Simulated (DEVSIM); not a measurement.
Structure: abrupt In0.49Ga0.51P n-p junction, at 300 K.

```tsv
layer (left to right)	material	thickness (μm)	Nd (cm⁻³)	Na (cm⁻³)	τn (s)	τp (s)
1	In0.49Ga0.51P	0.790	5.7e15	-	1.7e-9	1.7e-9
2	In0.49Ga0.51P	0.310	-	7.3e14	1.7e-9	1.7e-9
```

Left contact: ohmic. Right contact: ohmic. Voltage is applied to the left contact. Recombination: SRH at mid-gap. Mobility is constant in doping.

This is a model device: material constants are rounded textbook-type values typed into the input, and sizes, dopings and lifetimes were drawn at random. Values at 300 K.

```tsv
parameter	In0.49Ga0.51P
gap (eV)	1.89
affinity (eV)	4
permittivity	11.8
Nc (cm⁻³)	9e17
Nv (cm⁻³)	1.3e19
μn (cm²/Vs)	1500
μp (cm²/Vs)	80
```

DEVSIM, 1D drift-diffusion, Boltzmann statistics, complete ionisation; no tunnelling, impact ionisation, image-force lowering or self-heating.

### Question
Tabulate band edges, carrier densities and field at -1.3 V on the left contact.

### Answer
Energies count from the Fermi level of the right contact; mesh points crowd at the junctions.

| x (μm) | Ec (eV) | Ev (eV) | n (cm⁻³) | p (cm⁻³) | field (V/cm) |
|---|---|---|---|---|---|
| 0.000 | 1.431 | -0.459 | 5.7e15 | < 1e2 | ≈ 0 |
| 0.01342 | 1.431 | -0.459 | 5.7e15 | 3.6e9 | ≈ 0 |
| 0.03386 | 1.431 | -0.459 | 5.7e15 | 9.1e9 | ≈ 0 |
| 0.06856 | 1.431 | -0.459 | 5.7e15 | 1.8e10 | ≈ 0 |
| 0.1416 | 1.431 | -0.459 | 5.7e15 | 3.8e10 | ≈ 0 |
| 0.2292 | 1.431 | -0.459 | 5.7e15 | 6.3e10 | ≈ 0 |
| 0.3627 | 1.431 | -0.459 | 5.7e15 | 1.0e11 | ≈ 0 |
| 0.5499 | 1.432 | -0.458 | 5.5e15 | 1.7e11 | 150 |
| 0.6413 | 1.435 | -0.455 | 4.8e15 | 2.4e11 | 790 |
| 0.7012 | 1.443 | -0.447 | 3.5e15 | 3.7e11 | 2100 |
| 0.7433 | 1.456 | -0.434 | 2.1e15 | 6.2e11 | 4000 |
| 0.7749 | 1.472 | -0.418 | 1.2e15 | 1.2e12 | 6000 |
| 0.7889 | 1.481 | -0.409 | 8.3e14 | 1.7e12 | 7000 |
| 0.8004 | 1.489 | -0.401 | 6.1e14 | 2.3e12 | 6800 |
| 0.8266 | 1.506 | -0.384 | 3.1e14 | 4.5e12 | 6400 |
| 0.8566 | 1.524 | -0.366 | 1.5e14 | 9.2e12 | 5900 |
| 0.9003 | 1.549 | -0.341 | 5.8e13 | 2.4e13 | 5400 |
| 0.9630 | 1.580 | -0.310 | 1.6e13 | 8.1e13 | 4700 |
| 1.030 | 1.610 | -0.280 | 3.9e12 | 2.5e14 | 4100 |
| 1.061 | 1.622 | -0.268 | 1.6e12 | 4.1e14 | 3900 |
| 1.082 | 1.630 | -0.260 | 6.3e11 | 5.6e14 | 3800 |
| 1.100 | 1.637 | -0.253 | < 1e2 | 7.3e14 | 3800 |
